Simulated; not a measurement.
**NaCl3, response to strain**

Consider NaCl3 in the A15 (Cr3Si type) structure (space group Pm-3n, No. 223; a = 5.397 Å; a cell from a computed database, its experimental status unchecked). Axes: x, y, z lie along the cube axes.

Strains are applied to the cell and any free atomic positions relax; under biaxial strain the out-of-plane vector relaxes too.

The values are results of DFT with PBEsol, PAW potentials and a 420 eV plane-wave cutoff, scalar-relativistic without spin-orbit coupling, not measurements.

Notes on the quantities. energy relative to the base: free energy F; pressure: mean of the normal stresses, compression positive.

| change | energy relative to the base | pressure | shortest interatomic distance |
|---|---|---|---|
| base | 0 meV/atom | 0.0 GPa | 2.698 Å |
| biaxial strain −3.92 %, plane normal [111], relaxed out of plane | +11 meV/atom | 1.7 GPa | 2.671 Å |
| isotropic strain −0.57 % | +0.7 meV/atom | 0.7 GPa | 2.683 Å |
| uniaxial strain ε_yy = −1.22 % | +0.3 meV/atom | 0.5 GPa | 2.664 Å |

Without a gap, meshes like the base's 9×9×9 leave anisotropic stresses uncertain by several tenths of a GPa, and small strain energies with them. Stability against distortions was not tested. All final runs are without spin polarisation.
